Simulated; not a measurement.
**CdGeAs2 in the chalcopyrite structure (space group I-42d, No. 122)**

```
CELL_PARAMETERS angstrom
     -3.02366     3.02366     5.74486
      3.02366    -3.02366     5.74486
      3.02366     3.02366    -5.74486
ATOMIC_POSITIONS crystal
  Cd 0.75000 0.25000 0.50000
  Cd 0.00000 0.00000 0.00000
  Ge 0.25000 0.75000 0.50000
  Ge 0.50000 0.50000 0.00000
  As 0.15172 0.12500 0.52672
  As 0.59828 0.62500 0.47328
  As 0.37500 0.84828 0.97328
  As 0.87500 0.40172 0.02672
```

Method: plane-wave PAW DFT at the PBE level (unnamed code 420 eV), no spin-orbit coupling. Settings: 8×8×8 k-points, 0.05 eV Fermi–Dirac smearing.

```json
{
  "volume_per_atom": "26.26 Å³",
  "density": "5.29 g/cm³",
  "band_gap": "at most 0.12 eV (between the sampled k-points the bands come closer: the lowest empty level found, at Γ, is not a true minimum, so the gap may be far smaller or zero)",
  "total_energy": "-5565.525 eV/atom (σ→0; compares only within this code and set-up)"
}
```

Stability against distortions was not tested. A zero or small gap of CdGeAs2 can be the functional's error rather than a property of the material.
